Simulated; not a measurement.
GaAs held on (001) AlP takes an in-plane strain of -4.13 % and relaxes by +3.32 % along the normal; a/√2 of the free crystal is 4.064 Å.

The numbers are results of PBE (plane waves to 420 eV, PAW), not measurements. Scalar-relativistic, without spin–orbit coupling. Its k-point mesh 8×8×5, Fermi–Dirac width 0.01 eV.

**Question.** Find the Poisson ratio that this response implies and the critical thickness by Matthews and Blakeslee for 60° dislocations in a single layer, h = b (1 − ν/4) [ln(h/b) + 1] / [4π f (1 + ν)].

**Answer.** ε⊥/ε∥ = −2ν/(1 − ν) gives ν = 0.29 (an average over this finite strain, with about 0.1 % of mesh error in the strains). With b = a/√2 = 4.06 Å and f = 0.0413, iteration ends at h ≈ 12 Å. The formula is an equilibrium bound; grown layers often stay strained beyond it.
